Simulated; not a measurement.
## LaB6 (1 1 1) on silicon (1 1 1) (film strained to the substrate, faces as cut)

A periodic stack without vacuum, LaB6 (1 1 1) on silicon (1 1 1) (film strained to the substrate, faces as cut): substrate slab Si70, film La12B54, surface cells [[1, -3], [2, 1]] and [[1, -2], [1, 1]], film strained by +0.5 and +0.5 %, faces Si/Si and La/La as cut (like faces can put a slab off its formula).

The start was prepared with a machine-learned potential, and the result is one local minimum, with the in-plane cell held and forces under 0.04 eV/Å; the film can end far from its bulk form.

All values below come from PBE (plane waves to 420 eV, PAW). Spin–orbit coupling is left out; the runs are not spin-polarised; PBE gaps are too small against experiment. Its k-point mesh 3×3×1, Fermi–Dirac width 0.05 eV.

interface area: 90.7 Å²
period: 24.06 Å
gaps between the outermost planes at the two interfaces: 1.50 and 1.00 Å
La–Si contacts across the interfaces within 1.22 times the sum of covalent radii: 32, mean 3.31 Å
B–Si contacts across the interfaces within 1.22 times the sum of covalent radii: 14, mean 2.13 Å

```xyz
136
Lattice="10.2334 0.0000 -0.0137 -5.1167 8.8625 -0.0134 -3.8136 3.3140 24.0561" Properties=species:S:1:pos:R:3 pbc="T T T"
Si    -1.3188     7.1658     1.5949
Si    -4.7075     8.2575     1.5460
Si     6.8789     0.7412     1.6565
Si     3.1969     2.0224     1.5725
Si    -0.3491     3.4235     1.4622
Si     6.2154     4.4661     1.2724
Si     2.3692     5.7554     1.6290
Si     0.8737     1.5183     0.7405
Si     7.8369     2.5498     0.5868
Si     3.8774     4.2243     0.7043
Si     0.2446     5.6955     0.5714
Si    -3.4867     6.9331    -0.0215
Si     3.2766     7.8687     2.0631
Si     4.7579     0.3240     0.7908
Si     1.7576     3.6822     4.7301
Si    -1.8960     4.9676     4.6877
Si     4.7219     6.1782     4.6159
Si     1.0344     7.5383     4.7140
Si    -2.5650     8.7811     4.7625
Si    -1.0835     1.1835     4.6379
Si     5.4414     2.4896     4.7229
Si    -1.1609     7.0847     3.9479
Si    -4.7323     8.2875     3.9194
Si     6.9043     0.7937     3.9898
Si     3.2482     2.0240     3.9445
Si    -0.4072     3.3341     3.8570
Si     6.2091     4.5233     3.7385
Si     2.4645     5.8089     3.9769
Si    -0.3848     9.1922     7.9854
Si     1.0621     1.5955     7.9107
Si     7.6459     2.8535     7.8604
Si     3.9863     4.1350     7.8447
Si     0.3282     5.4050     7.7627
Si    -3.3395     6.6895     7.8009
Si     3.2813     7.9529     7.7889
Si     1.7917     3.6818     7.0821
Si    -1.8877     4.9686     7.0545
Si     4.7157     6.2226     6.9977
Si     1.0569     7.5421     7.0759
Si    -2.5579     8.8070     7.1186
Si    -1.1003     1.2013     7.0280
Si     5.4387     2.4376     7.1067
Si     2.5203     5.8635    10.8859
Si    -1.1742     6.9616    11.0168
Si    -4.7933     8.3542    11.0690
Si     1.8591     9.6116    11.1428
Si     3.2608     2.0470    11.0691
Si    -0.3667     3.3262    10.9403
Si     6.1650     4.5937    10.9317
Si    -0.3722     9.1644    10.4110
Si     1.0766     1.5849    10.2803
Si     7.6392     2.8618    10.2452
Si     3.9728     4.1344    10.1964
Si     0.3384     5.4058    10.0966
Si    -3.3537     6.6865    10.1526
Si     3.2778     7.9717    10.1677
Si     6.3190     2.9404    14.3535
Si     1.7946     3.9345    14.1708
Si    -1.5716     5.9442    13.1685
Si     4.6355     5.9444    14.3431
Si     1.5282     7.5556    14.5903
Si    -2.7300     9.2384    14.2958
Si    -6.0896    10.5797    14.2865
Si     2.5539     5.9194    13.2073
Si    -0.8148     7.7525    14.5586
Si    -4.7817     8.4547    13.4677
Si     2.0840     9.7000    13.5514
Si     3.3410     2.3441    13.3956
Si    -0.3523     3.7388    13.2512
Si     6.4572     4.9718    13.2398
La    -5.9745     8.2250    16.2106
La     4.2201     2.1227    16.2263
La    -1.0761     5.0914    16.1005
La    -4.2629     5.1839    18.3509
La     0.8293     8.1850    18.3535
La    -4.2508    11.0672    18.4458
B     -7.2032    10.1912    17.8457
B      3.0790     4.3490    17.6614
B     -2.0610     7.2025    17.9068
B     -3.2235     2.9295    16.3113
B      2.0856     6.2688    16.2640
B     -3.0053     8.8788    16.3227
B     -2.0698     3.0869    17.7359
B      3.0890     6.1417    17.7125
B     -2.0082     8.9843    17.8181
B      1.8616    10.0286    16.5259
B      2.1053     4.4987    16.1193
B     -3.1084     7.0777    16.4954
B      1.4717    11.0822    17.8681
B      1.5179     5.2439    17.6381
B     -3.5751     8.1317    17.8145
B     -6.8451    10.9109    16.2613
B      3.6270     5.3796    16.1829
B     -1.5585     7.9172    16.4243
La    -7.6992    11.0814    20.6681
La     2.5574     5.2666    20.6049
La    -2.5629     8.1109    20.6877
B     -5.4629     7.2145    20.1706
B     -0.4106    10.2350    20.3168
B     -0.3142     4.2354    20.2109
B     -6.4482     9.0558    18.7890
B      3.6856     3.1670    18.8079
B     -1.3621     6.0235    18.8094
B     -5.4249     9.0012    20.2035
B      4.7113     3.1495    20.3531
B     -0.2951     6.0508    20.1940
B      3.7597     7.2663    18.7392
B     -1.4167    10.2213    18.8483
B     -1.3482     4.2515    18.7419
B      3.2502     8.1541    20.1438
B     -1.9553    11.1332    20.3504
B     -1.8628     5.1245    20.2066
B     -4.9272     8.1543    18.7713
B      0.1259    11.1407    18.8837
B      0.1992     5.1582    18.7180
La    -5.9369     8.0342    22.7667
La    -0.8014    11.0406    23.0228
La    -0.7943     5.2757    22.7377
B     -3.6267     4.5778    22.8294
B      1.6001     7.2075    22.4847
B     -3.9475    10.1045    22.8069
B     -4.7789     6.0613    21.1675
B      0.3395     9.0565    21.2631
B      0.2533     3.0558    21.3007
B     -3.6525     6.3019    22.4951
B      1.5700     9.0413    22.5917
B      1.0106     2.9838    22.9102
B      5.4468     4.2971    21.3630
B      0.4006     7.2719    21.1809
B     -4.8176    10.1331    21.2465
B      5.0557     5.3843    22.7662
B      0.1011     8.0646    22.7745
B     -5.5744    10.9019    22.6456
B     -3.2267     5.1760    21.2109
B      1.9090     8.2001    21.0868
B     -3.3017    11.0715    21.4186
```
